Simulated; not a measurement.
```
Mg3Sb2
1.0
    4.59608     0.00000     0.00000
   -2.29804     3.98033     0.00000
    0.00000     0.00000     7.27053
Sb Mg
2 3
Direct
  0.33333   0.66667   0.22571
  0.66667   0.33333   0.77429
  0.00000   0.00000   0.00000
  0.33333   0.66667   0.63224
  0.66667   0.33333   0.36776
```

The cell was generated from a structure type, relaxed within its symmetry, and need not be the phase found at ambient conditions. At this level the gap is small or closed, and a narrow smearing was used.   Spin-orbit coupling is not included.

Problem. List the harmonic phonon frequencies (cm⁻¹; finite displacements on a 3×3×2 mesh, DFT at the PBE level, k mesh 9×9×4, fermi-dirac smearing of 0.03 eV) at q = (0.000, 0.333, -0.500), (0.000, 0.333, 0.000), (0.000, 0.000, -0.500), in fractions of this cell's reciprocal vectors. At Γ leave out the LO-TO shift.

Solution. 
- (0.000, 0.333, -0.500): 36, 52, 67, 74, 99, 110, 119, 119, 142, 187, 193, 208, 232, 245, 276
- (0.000, 0.333, 0.000): 28, 55, 65, 78, 91, 103, 122, 127, 152, 187, 194, 207, 234, 252, 258
- (0.000, 0.000, -0.500): 34, 34, 51, 51, 80, 95, 131, 131, 186, 213, 213, 226, 234, 234, 236
